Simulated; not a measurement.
## LiCl: tensor shear ε_xy = +1.14 %

Take LiCl in the rock salt structure (space group Fm-3m, No. 225; a = 5.150 Å) as the base. Axes: x, y, z lie along the cube axes.

One thing is altered: tensor shear ε_xy = +1.14 % (engineering shear γ = 0.0228), atoms relaxed at fixed cell.

The values are results of PBE (PAW, scalar-relativistic without spin-orbit coupling), not measurements. k-mesh 11×11×11 (Γ-centred); smearing 0.05 eV (Fermi–Dirac).

The volume per atom remains 17.08 Å³ and the space group goes from Fm-3m (No. 225) to Immm (No. 71). The energy grows by 0.7 meV/atom and the pressure (mean of the normal stresses, compression positive) stays essentially unchanged (0.00 GPa against 0.01 GPa). The band gap decreases by 0.07 eV (6.26 eV → 6.19 eV) and the gap character remains direct at Γ. The valley order (the lowest conduction-band minima on the path, energy above the VBM, named in the base's zone) goes from Γ 6.26 eV; L along ⟨111⟩ 6.73 eV to Γ 6.19 eV; L along [1-11] 6.61 eV; L along [111] 6.71 eV and the stress (xx, yy, zz, yz, xz, xy; compression positive) comes out as (0.02, 0.02, -0.01, 0.00, 0.00, -0.57) GPa.

Cost of the whole job for the changed cell (relaxation, final SCF and bands): around 19 core-seconds (rough).

The cells carry an imposed strain or load. Stability against distortions was not tested. Labels are those of the standard path for the cell's own space group.
